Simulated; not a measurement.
# A computed series for CuAu: response to strain

Base system: CuAu (space group P4/mmm, No. 123; a = 2.869 Å, c = 3.645 Å; relaxed with 0.1 eV smearing). Axes: x, y, z lie along a, b, c of the conventional cell.

Strains are applied to the cell and any free atomic positions relax; under biaxial strain the out-of-plane vector relaxes too.

Level of theory: PBE/PAW, no spin-orbit coupling.

Notes on the quantities. in-plane stress: mean in-plane stress (compression positive).

| change | in-plane stress | shortest interatomic distance |
|---|---|---|
| base | – | 2.727 Å |
| biaxial strain −3.00 %, plane normal [001], relaxed out of plane | +3.1 GPa | 2.746 Å |
| biaxial strain −2.00 %, plane normal [001], relaxed out of plane | +1.8 GPa | 2.740 Å |
| biaxial strain −1.50 %, plane normal [001], relaxed out of plane | +1.2 GPa | 2.736 Å |
| biaxial strain −1.00 %, plane normal [001], relaxed out of plane | +0.8 GPa | 2.733 Å |
| biaxial strain −0.50 %, plane normal [001], relaxed out of plane | +0.3 GPa | 2.731 Å |
| biaxial strain +0.50 %, plane normal [001], relaxed out of plane | ? | ? |
| biaxial strain +1.00 %, plane normal [001], relaxed out of plane | -0.4 GPa | 2.721 Å |
| biaxial strain +2.00 %, plane normal [001], relaxed out of plane | -0.5 GPa | 2.714 Å |
| biaxial strain +2.50 %, plane normal [001], relaxed out of plane | -0.6 GPa | 2.711 Å |

**Question.** Complete the table.

**Answer.** 
- biaxial strain +0.50 %, plane normal [001], relaxed out of plane, in-plane stress: -0.2 GPa
- biaxial strain +0.50 %, plane normal [001], relaxed out of plane, shortest interatomic distance: 2.724 Å

Stability against distortions was not tested. The final runs are not spin-polarised.
